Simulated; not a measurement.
Start of a relaxation of (MgTe)7/(CdTe)7 wurtzite (11-20) superlattice on MgTe (MgTe and CdTe held in this type, which need not be the stable form):

```yaml
crystal:
  lattice:
    - [7.98169, 0.00000, 0.00000]
    - [0.00000, 7.49961, 0.00000]
    - [0.00000, 0.00000, 32.67115]
  atoms:
    - { symbol: Mg, position: [0.00000, 0.00000, 0.00000] }
    - { symbol: Te, position: [0.00000, 0.37600, 0.00000] }
    - { symbol: Mg, position: [0.66667, 0.50000, 0.00000] }
    - { symbol: Te, position: [0.66667, 0.87600, 0.00000] }
    - { symbol: Mg, position: [0.50000, 0.00000, 0.07053] }
    - { symbol: Te, position: [0.50000, 0.37600, 0.07053] }
    - { symbol: Mg, position: [0.16667, 0.50000, 0.07053] }
    - { symbol: Te, position: [0.16667, 0.87600, 0.07053] }
    - { symbol: Mg, position: [0.00000, 0.00000, 0.14106] }
    - { symbol: Te, position: [0.00000, 0.37600, 0.14106] }
    - { symbol: Mg, position: [0.66667, 0.50000, 0.14106] }
    - { symbol: Te, position: [0.66667, 0.87600, 0.14106] }
    - { symbol: Mg, position: [0.50000, 0.00000, 0.21159] }
    - { symbol: Te, position: [0.50000, 0.37600, 0.21159] }
    - { symbol: Mg, position: [0.16667, 0.50000, 0.21159] }
    - { symbol: Te, position: [0.16667, 0.87600, 0.21159] }
    - { symbol: Mg, position: [0.00000, 0.00000, 0.28213] }
    - { symbol: Te, position: [0.00000, 0.37600, 0.28213] }
    - { symbol: Mg, position: [0.66667, 0.50000, 0.28213] }
    - { symbol: Te, position: [0.66667, 0.87600, 0.28213] }
    - { symbol: Mg, position: [0.50000, 0.00000, 0.35266] }
    - { symbol: Te, position: [0.50000, 0.37600, 0.35266] }
    - { symbol: Mg, position: [0.16667, 0.50000, 0.35266] }
    - { symbol: Te, position: [0.16667, 0.87600, 0.35266] }
    - { symbol: Mg, position: [0.00000, 0.00000, 0.42319] }
    - { symbol: Te, position: [0.00000, 0.37600, 0.42319] }
    - { symbol: Mg, position: [0.66667, 0.50000, 0.42319] }
    - { symbol: Te, position: [0.66667, 0.87600, 0.42319] }
    - { symbol: Cd, position: [0.50000, 0.00000, 0.49462] }
    - { symbol: Te, position: [0.50000, 0.37600, 0.49462] }
    - { symbol: Cd, position: [0.16667, 0.50000, 0.49462] }
    - { symbol: Te, position: [0.16667, 0.87600, 0.49462] }
    - { symbol: Cd, position: [0.00000, 0.00000, 0.56694] }
    - { symbol: Te, position: [0.00000, 0.37600, 0.56694] }
    - { symbol: Cd, position: [0.66667, 0.50000, 0.56694] }
    - { symbol: Te, position: [0.66667, 0.87600, 0.56694] }
    - { symbol: Cd, position: [0.50000, 0.00000, 0.63927] }
    - { symbol: Te, position: [0.50000, 0.37600, 0.63927] }
    - { symbol: Cd, position: [0.16667, 0.50000, 0.63927] }
    - { symbol: Te, position: [0.16667, 0.87600, 0.63927] }
    - { symbol: Cd, position: [0.00000, 0.00000, 0.71159] }
    - { symbol: Te, position: [0.00000, 0.37600, 0.71159] }
    - { symbol: Cd, position: [0.66667, 0.50000, 0.71159] }
    - { symbol: Te, position: [0.66667, 0.87600, 0.71159] }
    - { symbol: Cd, position: [0.50000, 0.00000, 0.78392] }
    - { symbol: Te, position: [0.50000, 0.37600, 0.78392] }
    - { symbol: Cd, position: [0.16667, 0.50000, 0.78392] }
    - { symbol: Te, position: [0.16667, 0.87600, 0.78392] }
    - { symbol: Cd, position: [0.00000, 0.00000, 0.85625] }
    - { symbol: Te, position: [0.00000, 0.37600, 0.85625] }
    - { symbol: Cd, position: [0.66667, 0.50000, 0.85625] }
    - { symbol: Te, position: [0.66667, 0.87600, 0.85625] }
    - { symbol: Cd, position: [0.50000, 0.00000, 0.92857] }
    - { symbol: Te, position: [0.50000, 0.37600, 0.92857] }
    - { symbol: Cd, position: [0.16667, 0.50000, 0.92857] }
    - { symbol: Te, position: [0.16667, 0.87600, 0.92857] }
```

Level of theory: PBE (plane waves to 420 eV, PAW). Scalar-relativistic, without spin–orbit coupling. Its k-point mesh 3×3×1, Fermi–Dirac width 0.01 eV.

Held fixed: cell quantities a, b, angles; free forces relaxed under 0.02 eV/Å.

Problem. What does it relax into, and how much energy is released?

Solution. The energy falls by 0.067 eV, and the end has space group Pmc2_1, which the start had and the run cannot lower.

```yaml
crystal:
  lattice:
    - [7.98169, 0.00000, 0.00000]
    - [0.00000, 7.49961, 0.00000]
    - [0.00000, 0.00000, 32.77242]
  atoms:
    - { symbol: Mg, position: [0.99888, 0.99853, 0.00087] }
    - { symbol: Te, position: [0.99965, 0.37346, 0.00121] }
    - { symbol: Mg, position: [0.66779, 0.49853, 0.00087] }
    - { symbol: Te, position: [0.66702, 0.87346, 0.00121] }
    - { symbol: Mg, position: [0.49923, 0.99843, 0.07109] }
    - { symbol: Te, position: [0.50021, 0.37436, 0.07098] }
    - { symbol: Mg, position: [0.16743, 0.49843, 0.07109] }
    - { symbol: Te, position: [0.16645, 0.87436, 0.07098] }
    - { symbol: Mg, position: [0.99980, 0.99821, 0.14131] }
    - { symbol: Te, position: [0.00010, 0.37453, 0.14131] }
    - { symbol: Mg, position: [0.66686, 0.49821, 0.14131] }
    - { symbol: Te, position: [0.66656, 0.87453, 0.14131] }
    - { symbol: Mg, position: [0.49991, 0.99819, 0.21159] }
    - { symbol: Te, position: [0.50008, 0.37459, 0.21159] }
    - { symbol: Mg, position: [0.16675, 0.49819, 0.21159] }
    - { symbol: Te, position: [0.16658, 0.87459, 0.21159] }
    - { symbol: Mg, position: [0.99980, 0.99821, 0.28188] }
    - { symbol: Te, position: [0.00010, 0.37453, 0.28188] }
    - { symbol: Mg, position: [0.66686, 0.49821, 0.28188] }
    - { symbol: Te, position: [0.66656, 0.87453, 0.28188] }
    - { symbol: Mg, position: [0.49923, 0.99843, 0.35209] }
    - { symbol: Te, position: [0.50021, 0.37436, 0.35221] }
    - { symbol: Mg, position: [0.16743, 0.49843, 0.35209] }
    - { symbol: Te, position: [0.16645, 0.87436, 0.35221] }
    - { symbol: Mg, position: [0.99888, 0.99853, 0.42232] }
    - { symbol: Te, position: [0.99965, 0.37346, 0.42198] }
    - { symbol: Mg, position: [0.66779, 0.49853, 0.42232] }
    - { symbol: Te, position: [0.66702, 0.87346, 0.42198] }
    - { symbol: Cd, position: [0.49915, 0.99998, 0.49364] }
    - { symbol: Te, position: [0.50630, 0.38004, 0.49355] }
    - { symbol: Cd, position: [0.16751, 0.49998, 0.49364] }
    - { symbol: Te, position: [0.16037, 0.88004, 0.49355] }
    - { symbol: Cd, position: [0.99806, 0.99985, 0.56633] }
    - { symbol: Te, position: [0.00650, 0.37923, 0.56642] }
    - { symbol: Cd, position: [0.66860, 0.49985, 0.56633] }
    - { symbol: Te, position: [0.66017, 0.87923, 0.56642] }
    - { symbol: Cd, position: [0.49724, 0.00011, 0.63897] }
    - { symbol: Te, position: [0.50695, 0.37920, 0.63901] }
    - { symbol: Cd, position: [0.16943, 0.50011, 0.63897] }
    - { symbol: Te, position: [0.15972, 0.87920, 0.63901] }
    - { symbol: Cd, position: [0.99695, 0.00018, 0.71159] }
    - { symbol: Te, position: [0.00711, 0.37920, 0.71159] }
    - { symbol: Cd, position: [0.66972, 0.50018, 0.71159] }
    - { symbol: Te, position: [0.65955, 0.87920, 0.71159] }
    - { symbol: Cd, position: [0.49724, 0.00011, 0.78422] }
    - { symbol: Te, position: [0.50695, 0.37920, 0.78418] }
    - { symbol: Cd, position: [0.16943, 0.50011, 0.78422] }
    - { symbol: Te, position: [0.15972, 0.87920, 0.78418] }
    - { symbol: Cd, position: [0.99806, 0.99985, 0.85685] }
    - { symbol: Te, position: [0.00650, 0.37923, 0.85677] }
    - { symbol: Cd, position: [0.66860, 0.49985, 0.85685] }
    - { symbol: Te, position: [0.66017, 0.87923, 0.85677] }
    - { symbol: Cd, position: [0.49915, 0.99998, 0.92955] }
    - { symbol: Te, position: [0.50630, 0.38004, 0.92964] }
    - { symbol: Cd, position: [0.16751, 0.49998, 0.92955] }
    - { symbol: Te, position: [0.16037, 0.88004, 0.92964] }
```
